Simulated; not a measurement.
A junction of AlP and ZnSe (zinc blende or diamond type) with the (110) plane, the lattice of AlP, plain interfaces has a valence offset of +0.06 eV and a conduction offset of -0.03 eV (ZnSe less AlP; cell of 7/7 layers).

Plane-wave PAW runs of the program at 420 eV without spin–orbit coupling: superlattices relaxed at PBE give the line-up of the potential, and HSE06 the edges of the strained bulks, on coarser meshes and at the points of PBE's edges. Conduction edges are the lowest valleys, and lattices are PBE's, which mostly lie over measured ones. Materials are held in the type named, stable or not, and perovskites are cubic and untilted by symmetry.

The pair is picked from cases where an offset moves by 0.05 eV or more; larger jumps than 0.2 eV per 1 % of strain, or 0.6 eV, are left out as doubtful line-ups.

Problem. How do they change on going to the lattice of GaAs, all else kept?

Solution. The valence offset moves by -0.51 eV to -0.45 eV, and the conduction offset moves by -0.23 eV to -0.26 eV.
